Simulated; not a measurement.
# Computed paths: Be vacancy in wurtzite BeO, charge state -2

System: Be vacancy in wurtzite BeO (charge state -2). Computed with PBE, PAW (plane waves to 420 eV).

72-site cell at the relaxed PBE lattice, the Γ point alone, smearing 0.01 eV, spin-restricted, no finite-size correction. No zero-point or tunnelling terms. The charge state is imposed; whether it is stable for some Fermi level was not computed. Forms of the defect that were not tried may lie lower.

Barriers: single points on a 2×2×2 k-point mesh shifted by half a step along c at the bands' geometries.

```json
[
 {"Route": "one Be atom jumps into the vacancy from a nearby Be site", "Start site over the lowest site run (eV)": "0.00", "Hop (Å)": "2.60", "Forward barrier (eV)": "1.54", "Backward barrier (eV)": "1.54", "Neighbours at the start": "O at 1.56, O at 1.66, 2 O at 1.70 Å", "Neighbours at the saddle": "O at 1.45, O at 1.52 Å", "Saddle order": "not checked", "Forward, on the band's own sampling (eV)": "1.58"},
 {"Route": "one Be atom jumps into the vacancy from a nearby Be site", "Start site over the lowest site run (eV)": "0.00", "Hop (Å)": "2.63", "Forward barrier (eV)": "1.73", "Backward barrier (eV)": "1.73", "Neighbours at the start": "O at 1.55, O at 1.66, O at 1.67, O at 1.70 Å", "Neighbours at the saddle": "Be at 2.15; O at 1.49, 2 O at 1.90, 2 O at 2.07 Å", "Saddle order": "not checked, on a symmetry element", "Forward, on the band's own sampling (eV)": "1.77"},
 {"Route": "one Be atom jumps into the vacancy from a nearby Be site", "Start site over the lowest site run (eV)": "0.00", "Hop (Å)": "3.80", "Forward barrier (eV)": "3.09", "Backward barrier (eV)": "3.09", "Neighbours at the start": "2 O at 1.64, O at 1.66, O at 1.68 Å", "Neighbours at the saddle": "2 Be at 2.06, 2 Be at 2.07; O at 1.59, 2 O at 1.67 Å", "Saddle order": "not checked, on a symmetry element", "Forward, on the band's own sampling (eV)": "3.09"}
]
```

Paths come from CI-NEB runs. Of the routes that converged and passed our checks, the lowest saddle point lies 1.54 eV above the lowest of the sites run (one Be atom jumps into the vacancy from a nearby Be site); other sites, such as split forms, and other routes may lie lower. A band can be held on a symmetry element, so unchecked saddle points there may be too high.

The whole set of runs took roughly 0.8 core-hours.
